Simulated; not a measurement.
For W (Pm-3n, No. 223, 8 atoms in the cell; start COD 9008583; another form than the element's usual one), LDA (plane waves, PAW) gives:

equilibrium lattice constant a: 5.003 Å
bulk modulus B0: 330 GPa
cohesive energy: 10.09 eV/atom

Question: What does r²SCAN (plane waves, PAW) give for the same quantities?

Answer: 
- lattice constant a: 5.055 Å (grows by 1.0 %)
- bulk modulus: 316 GPa (falls by 4.2 %)
- cohesive energy: 7.86 eV/atom (drops by 2.23 eV/atom)

Changes are worked out from the printed values.

Unless a cell is named, each level is at its own relaxed cell (LDA 15.66, r²SCAN 16.15 Å³/atom).

Levels without +SOC leave out spin–orbit coupling, which shifts energies and cells of such heavy elements.

Caveats: the bulk modulus is −V dP/dV from two relaxed cells at ±2 % in volume (LDA, r²SCAN); the relaxation could not lower the start's symmetry, so the cell can be a saddle point above a distorted one (LDA, r²SCAN). The program's density-functional and Hartree–Fock values are scalar-relativistic unless marked +SOC, with PAW data made under PBE.
